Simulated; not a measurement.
Take GaP in the zinc blende structure (space group F-43m, No. 216; a = 5.5060 Å) as the base. Axes: x, y, z lie along the cube axes.

Level of theory: PBE (plane waves to 420 eV, PAW, without spin-orbit coupling).

Before the change:

The gap character is direct at Γ.

Perturbation: biaxial strain +2.00 %, plane normal [001], relaxed out of plane (Cartesian); in-plane vectors clamped, the third vector and the atoms free.

**Question.** How does this affect the hole mass, gap character and energy relative to the base?

**Answer.** The hole mass is 0.085 mₑ out of plane, 0.39 mₑ in plane (at Γ); the gap character is still direct at Γ; the energy grows by 6.7 meV/atom.

Effective masses come from finite differences of ±0.01 Å⁻¹. Whether these cells are dynamically stable was not tested. The real GaP has an indirect gap at ambient pressure; PBE orders its close-lying valleys differently. k-point labels follow each cell's own Brillouin zone.

The program is a code for electronic structure.
